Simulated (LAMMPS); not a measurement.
MD of GaN (wurtzite) at zero pressure, 896 atoms, as a crystal; each row is its own run.

Level of theory: classical MD, pair style tersoff, file GaN.tersoff (LAMMPS).

```csv
T (K),enthalpy (eV/atom)
200,-4.4761
300,-4.4492
1620,-4.0943
2020,-3.9885
2430,-3.8778
2840,-3.7606
3240,-3.6463
```

Task: Fit a straight line, y = a + b x, to these rows (x is the first column, y the second) and predict the run at x = 1220.

Result: Least squares gives a = -4.5325 and b = 0.0002715. At x = 1220 the fit predicts -4.2013 eV/atom. The run itself gave -4.1976 ± 0.0005 eV/atom, so the fit is 3.7 meV/atom low. The rows may not all be one structure: between the runs at 300 and 1220 K the box shrinks across the c axis (22.30 to 22.10 Å along a) and lengthens along it (20.82 to 21.12 Å), so the crystal that started as wurtzite may have changed in this potential, and a single line need not hold across that change.
